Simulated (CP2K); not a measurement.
Worked example: self-consistent single point of MgF2 (Pnnm, 6 atoms in the cell) in CP2K.

Computed with LDA (Pade form), GPW, DZVP-MOLOPT-SR-GTH basis, GTH-PADE potentials (GTH_POTENTIALS) run with CP2K 2026.2.

The change in words: lattice scaled by 0.98. Reference geometry:
```xyz
6
Lattice="4.5794 0.0000 0.0000 0.0000 4.6691 0.0000 0.0000 0.0000 3.0493" Properties=species:S:1:pos:R:3 pbc="T T T"
Mg     2.2897     2.3346     1.5247
Mg     0.0000     0.0000     0.0000
F      3.5987     0.8396     1.5247
F      0.9808     3.8295     1.5247
F      1.3089     1.4950     0.0000
F      3.2705     3.1742     0.0000
```

Reference input (self-consistent single point, DFT LDA (Pade form), GPW, DZVP-MOLOPT-SR-GTH basis, GTH-PADE potentials (GTH_POTENTIALS)): CUTOFF = 1000 Ry; REL_CUTOFF = 50 Ry; KPOINTS/SCHEME = MACDONALD 6 6 9 0.08333333333 0.08333333333 0; XC_FUNCTIONAL = PADE; Mg/BASIS_SET = DZVP-MOLOPT-SR-GTH; Mg/POTENTIAL = GTH-PADE-q10; F/BASIS_SET = DZVP-MOLOPT-SR-GTH; F/POTENTIAL = GTH-PADE-q7; METHOD = GPW; EPS_DEFAULT = 1e-10; NGRIDS = 5; SCF_GUESS = ATOMIC. This run's input differs from it in these lines:

```diff
@@ -58,5 +58,5 @@
     &CELL
-      A 4.57942900 0.00000000 0.00000000
-      B 0.00000000 4.66913400 0.00000000
-      C 0.00000000 0.00000000 3.04934700
+      A 4.48784000 0.00000000 0.00000000
+      B 0.00000000 4.57575100 0.00000000
+      C 0.00000000 0.00000000 2.98836000
       PERIODIC XYZ
```

The program printed (abridged):

```
 SCF WAVEFUNCTION OPTIMIZATION

  Step     Update method      Time    Convergence         Total energy    Change
     1 NoMix/Diag. 0.30E+00      -     1.92236698      -223.8779711215 -2.24E+02
     2 Broy./Diag. 0.30E+00      -     0.06370211      -219.7214424802  4.16E+00
     3 Broy./Diag. 0.30E+00      -     0.02633985      -222.9240351873 -3.20E+00
     4 Broy./Diag. 0.30E+00      -     0.00622438      -223.6126724379 -6.89E-01
     5 Broy./Diag. 0.30E+00      -     0.00165125      -223.4651991802  1.47E-01
     6 Broy./Diag. 0.30E+00      -     0.00122784      -223.5742824761 -1.09E-01
     7 Broy./Diag. 0.30E+00      -     0.00008054      -223.5840197021 -9.74E-03
     8 Broy./Diag. 0.30E+00      -     0.00007869      -223.5851718173 -1.15E-03
     9 Broy./Diag. 0.30E+00      -     0.00000387      -223.5842239556  9.48E-04
    10 Broy./Diag. 0.30E+00      -     0.00000098      -223.5841905274  3.34E-05
  *** SCF run converged in    10 steps ***

  Overlap energy of the core charge distribution:               0.00000000000000
  Self energy of the core charge distribution:               -520.46997355282429
  Core Hamiltonian energy:                                    153.58662199523883
  Hartree energy:                                             178.66370029157872
  Exchange-correlation energy:                                -35.36453926135754

  Total energy:                                              -223.58419052736429

                     Mulliken Population Analysis

 #  Atom  Element  Kind  Atomic population                           Net charge
       1     Mg       1          8.673468                              1.326532
       2     Mg       1          8.673467                              1.326533
   [... lines left out ...]

 STRESS| Analytical stress tensor [bar]
 STRESS|                        x                   y                   z
 STRESS|      x        4.14576993779E+04  -2.73137821241E-01   3.78022723778E-03
 STRESS|      y       -2.73137821241E-01   4.05571171534E+04   3.44961556139E-03
 STRESS|      z        3.78022723778E-03   3.44961556139E-03   7.51046153938E+04
 STRESS| 1/3 Trace                                             5.23731439750E+04
```

The run converged in 10 iterations. Against the reference run the free energy goes up by 6.2 meV/atom, the pressure goes from -1.76 to 5.24 GPa, the largest force goes from 0.073 to 0.056 eV/Å and the gap on the mesh goes from 6.672 to 7.122 eV.

The starting cell comes from a database of computed structures (which also holds hypothetical and non-ambient phases and stackings), without a prior relaxation at this level. Its lattice was rescaled by a random factor within 2.5 % of one. For this run, on top of that: lattice scaled by 0.98. Values carry the incompleteness of an atom-centred basis. With a pressure of about 5 GPa the cell is away from its equilibrium volume at this level.

Cost on one core of a shared machine: roughly 80 s.
